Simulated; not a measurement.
The program is run on Ta3Sn (Pm-3n, 8 atoms in the cell), and the run fails. The aim is a self-consistent single point with DFT, PBEsol, plane waves, default PAW files made with PBE.

Cell that was meant: a = 5.2760 Å, b = 5.2760 Å, c = 5.2760 Å, α = 90.00°, β = 90.00°, γ = 90.00°.

Part of the input:

Input:
```yaml
    - { symbol: Ta, position_ang: [2.638000, 1.319000, 0.000000] }
    - { symbol: Ta, position_ang: [0.000000, 2.638000, 3.957000] }
    - { symbol: Ta, position_ang: [0.000000, 2.638000, 1.319000] }
basis:
  ecutwfc: 60
kpoints:
  mp_grid: { grid: [5, 5, 5] }
hamiltonian:
```

The program printed (abridged):

```
SCF iter   1: F=—  HF=-69572.049702 eV  |F-HF|=—  |Δ(HF+E_count)|=         —  Δρ=9.50e-1  dr2=1.33e3  ethr=1.77e-3  ⟨swp⟩=1.0  Hψ=1564  notcnv=0
all-band conjugate gradients solve this SCF's bands
preconditioner: auto → Kerker (q_TF=auto, 2.584 Å⁻¹)
SCF iter   2: F=—  HF=-69116.406757 eV  |F-HF|=—  |Δ(HF+E_count)|=    4.56e2  S|Δr|=    0.00e0  Δρ=5.50e-1  dr2=4.15e2  ethr=1.77e-3  ⟨swp⟩=4.7  Hψ=2475  notcnv=0  defer=26
   [... lines left out ...]
SCF iter  10: F=—  HF=-68870.863863 eV  |F-HF|=—  |Δ(HF+E_count)|=   1.47e-2  S|Δr|=    0.00e0  Δρ=2.93e-5  dr2=2.53e-6  ethr=7.78e-9  ⟨swp⟩=2.9  Hψ=1002  notcnv=0  defer=12
SCF iter  11: F=—  HF=-68870.863862 eV  |F-HF|=—  |Δ(HF+E_count)|=   6.39e-7  S|Δr|=    0.00e0  Δρ=1.23e-5  dr2=4.50e-7  ethr=2.39e-9  ⟨swp⟩=2.0  Hψ=748  notcnv=0  defer=12
SCF iter  12: F=-68870.863862 eV  HF=-68870.863862 eV  |F-HF|=1.57e-8  |Δ(HF+E_count)|=   1.33e-7  S|Δr|=    0.00e0  Δρ=2.26e-6  dr2=1.43e-8  ethr=9.43e-11  ⟨swp⟩=13.6  Hψ=2782  notcnv=0
Error: refused after 12 iterations: one_centre_occupation = 2.08e0 (threshold 2.00e0); read on the Sn atom at site 0 (counted from 0), in its partial waves of l = 1. The loop had accepted its state. The figure is how many electrons the atom's PAW partial-wave expansion lays in one spin orbital inside its sphere. Of a state that the partial waves describe, at an atom whose sphere does not reach far into another's, it is at most what a level can hold: about one, and more with the corrected tetrahedra; the threshold leaves room over one. Most likely the run has filled a ghost state, a level that the dataset's projectors bind and the atom lacks (a dataset that is sound under one [...]
```

Problem. Diagnose the run.

Solution. The fault is this: a cutoff meant in Ry typed as a bare number, read as eV. A bare number is read in the key's own unit, and eV, Ry (13.6 eV) and Ha (27.2 eV) lie far apart, so the setting ends up far from the one that was meant. To fix it, convert the value to the unit that the key expects. The run ended without a result after 12 iterations.

The sound input it was made from differs as follows (other fixes are possible):
```diff
-basis:
-  ecutwfc: 60
```

With that input, the run converged in 6 iterations: free energy E − TS (on the zero of these files) -70739.1618 eV; Fermi level (on the code's own zero) 17.91 eV; pressure -1.55 GPa (DFT, PBEsol, plane waves, default PAW files made with PBE).

On the sound input: the starting cell comes from a database of published, mostly measured structures (it also holds non-ambient and calculated ones), without a prior relaxation at this level. Spin polarisation is off. The program's pressure includes its estimate of the finite-basis (Pulay) stress.
